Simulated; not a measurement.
Consider CdTe in the rock salt structure (space group Fm-3m, No. 225; a = 6.125 Å).

(Cell as relaxed with PBE.)

Levels (PAW): PBE (420 eV, spin-orbit coupling left out); PBEsol (420 eV, no SOC).

Each level relaxes its own structure.

```csv
base,PBE,PBEsol
volume per atom,28.73 Å³,26.99 Å³
lattice parameter a,6.125 Å,5.999 Å
band gap,zero,zero
```

The change: cell and atoms relaxed at a pressure of 0.3 GPa.

```
quantity                           PBE  PBEsol
-----------------------------  -------  ------
shortest interatomic distance  3.056 Å       …
band gap                          zero       …
```

### Question
Given the PBE results, estimate those of PBEsol.

### Answer

- shortest interatomic distance, PBEsol: 2.994 Å
- band gap, PBEsol: zero

PBE's shortest interatomic distance lies 0.062 Å above PBEsol's (2.1 %); the two agree on the band gap. Neither level is exact; PBEsol is the comparison here, not a measurement.

Load acts through the strain it causes; cell and atoms are relaxed under it. No phonon test of stability was made. All final runs are without spin polarisation. This is not the structure that CdTe has at room temperature and ambient pressure.
